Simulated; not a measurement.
The reference is BN in the zinc blende structure (space group F-43m, No. 216; a = 3.625 Å). Axes: x, y, z lie along the cube axes.

All numbers come from PBE (plane waves to 420 eV, PAW, scalar-relativistic without spin-orbit coupling).

Now apply this change: the cell is stretched by 3.00 % along z with no lateral relaxation; the atoms relax in the strained cell.

Q: Predict the stress tensor and what it implies for the stiffness.

A: Stress of the strained cell less that of the base (GPa, compression positive):
```
  -4.31    0.00    0.00
   0.00   -4.31    0.00
   0.00    0.00  -22.56
```

Then −Δσ_ii/ε with ε = 0.0300 gives secant stiffness values (nonlinear terms included at this strain): C33 ≈ 752 GPa, C13 ≈ 144 GPa and C23 ≈ 144 GPa.

As a check, the harmonic strain energy −½ V₀ Δσ:ε is 13 meV/atom; the computed energy rise is 13 meV/atom.

Whether these cells are dynamically stable was not tested.

The program is a quantum-chemistry and plane-wave code.
